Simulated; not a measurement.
Electronic density of states of amorphous In₂₄O₃₉W, density 6.42 g/cm³, on a 2×2×2 Γ-centred mesh with a Gaussian width of 0.1 eV; energies count from the Fermi level, whose place inside the gap is arbitrary. Cell and mesh are small, so fine structure isn't converged. The lone peak at 0.20 eV is the bottom of the conduction band, which this mesh samples only at the zone centre; it is no separate defect level. The band rises steeply away from there, so the zero density from 0.40 to 1.10 eV comes from the coarse mesh and is no second gap. These are PBE, scalar-relativistic without spin-orbit coupling (plane waves to 420 eV, PAW) values and carry that method's errors. Sampling: a 2×2×2 Γ-centred mesh; Fermi-Dirac width 0.02 eV; no spin polarisation. At PBE the levels at the filled edge of the gap are localised (band-tail or defect states), and the nearest spread-out levels lie 0.8 eV apart at the zone centre.

It comes from a melt-quench run on a machine-learned potential (CHGNet), relaxed afterwards by DFT. O atoms were pushed apart under 1.9 Å during the dynamics, to hinder bonds among them. The hot cell started wider than the set density and was brought back towards it in steps. It is the lowest in DFT energy of 2 quenches. It is a model cell: composition and starting density were chosen by hand, and all elements were melted together. No dispersion term was used. Its density started from a set value of 6.53 and ended at 6.42 g/cm³. The simulated quench (nominally 330 K/ps over its main leg) is rapid and tends to freeze in more defects than a deposited or slowly cooled glass has. Values belong to this one cell and scatter from quench to quench. The volume was free in the relaxation, at fixed shape. Stress components on the final sampling reach 0.8 GPa.

(E - EF (eV), states/(eV atom)): (-12.00, 0.53); (-11.90, 0.49); (-11.80, 0.42); (-11.70, 0.33); (-11.60, 0.22); (-11.50, 0.11); (-11.40, 0.02); (-11.30, 0.00); (-11.20, 0.00); (-11.10, 0.00); (-11.00, 0.00); (-10.90, 0.00); (-10.80, 0.00); (-10.70, 0.00); (-10.60, 0.00); (-10.50, 0.00); (-10.40, 0.00); (-10.30, 0.00); (-10.20, 0.00); (-10.10, 0.00); (-10.00, 0.00); (-9.90, 0.00); (-9.80, 0.00); (-9.70, 0.00); (-9.60, 0.00); (-9.50, 0.00); (-9.40, 0.00); (-9.30, 0.00); (-9.20, 0.00); (-9.10, 0.00); (-9.00, 0.00); (-8.90, 0.00); (-8.80, 0.00); (-8.70, 0.00); (-8.60, 0.00); (-8.50, 0.00); (-8.40, 0.00); (-8.30, 0.00); (-8.20, 0.00); (-8.10, 0.00); (-8.00, 0.00); (-7.90, 0.00); (-7.80, 0.00); (-7.70, 0.00); (-7.60, 0.00); (-7.50, 0.00); (-7.40, 0.00); (-7.30, 0.00); (-7.20, 0.00); (-7.10, 0.00); (-7.00, 0.00); (-6.90, 0.00); (-6.80, 0.00); (-6.70, 0.00); (-6.60, 0.00); (-6.50, 0.00); (-6.40, 0.00); (-6.30, 0.01); (-6.20, 0.13); (-6.10, 0.30); (-6.00, 0.27); (-5.90, 0.27); (-5.80, 0.37); (-5.70, 0.45); (-5.60, 0.41); (-5.50, 0.39); (-5.40, 0.43); (-5.30, 0.49); (-5.20, 0.49); (-5.10, 0.49); (-5.00, 0.48); (-4.90, 0.45); (-4.80, 0.44); (-4.70, 0.42); (-4.60, 0.39); (-4.50, 0.37); (-4.40, 0.38); (-4.30, 0.38); (-4.20, 0.40); (-4.10, 0.42); (-4.00, 0.45); (-3.90, 0.49); (-3.80, 0.57); (-3.70, 0.62); (-3.60, 0.59); (-3.50, 0.59); (-3.40, 0.60); (-3.30, 0.59); (-3.20, 0.63); (-3.10, 0.63); (-3.00, 0.68); (-2.90, 0.71); (-2.80, 0.67); (-2.70, 0.72); (-2.60, 0.74); (-2.50, 0.75); (-2.40, 0.75); (-2.30, 0.72); (-2.20, 0.71); (-2.10, 0.79); (-2.00, 0.84); (-1.90, 0.85); (-1.80, 0.91); (-1.70, 0.94); (-1.60, 0.90); (-1.50, 0.91); (-1.40, 0.95); (-1.30, 1.07); (-1.20, 1.10); (-1.10, 1.09); (-1.00, 1.09); (-0.90, 1.12); (-0.80, 0.97); (-0.70, 0.77); (-0.60, 0.58); (-0.50, 0.35); (-0.40, 0.18); (-0.30, 0.15); (-0.20, 0.13); (-0.10, 0.03); (0.00, 0.00); (0.10, 0.01); (0.20, 0.02); (0.30, 0.01); (0.40, 0.00); (0.50, 0.00); (0.60, 0.00); (0.70, 0.00); (0.80, 0.00); (0.90, 0.00); (1.00, 0.00); (1.10, 0.00); (1.20, 0.03); (1.30, 0.05); (1.40, 0.05); (1.50, 0.04); (1.60, 0.04); (1.70, 0.03); (1.80, 0.04); (1.90, 0.06); (2.00, 0.08); (2.10, 0.08); (2.20, 0.08); (2.30, 0.09); (2.40, 0.08); (2.50, 0.08); (2.60, 0.08); (2.70, 0.12); (2.80, 0.21); (2.90, 0.27); (3.00, 0.26); (3.10, 0.22); (3.20, 0.21); (3.30, 0.23); (3.40, 0.21); (3.50, 0.17); (3.60, 0.18); (3.70, 0.20); (3.80, 0.25); (3.90, 0.27); (4.00, 0.23); (4.10, 0.24); (4.20, 0.27); (4.30, 0.31); (4.40, 0.30); (4.50, 0.32); (4.60, 0.34); (4.70, 0.36); (4.80, 0.34); (4.90, 0.28); (5.00, 0.26); (5.10, 0.23); (5.20, 0.25); (5.30, 0.27); (5.40, 0.26); (5.50, 0.25); (5.60, 0.25); (5.70, 0.24); (5.80, 0.23); (5.90, 0.23); (6.00, 0.22); (6.10, 0.24); (6.20, 0.23); (6.30, 0.26); (6.40, 0.34); (6.50, 0.35); (6.60, 0.35); (6.70, 0.36); (6.80, 0.35); (6.90, 0.35); (7.00, 0.40); (7.10, 0.37); (7.20, 0.31)

The level gap on this mesh is 0.43 eV; the broadening fills part of it in the curve.
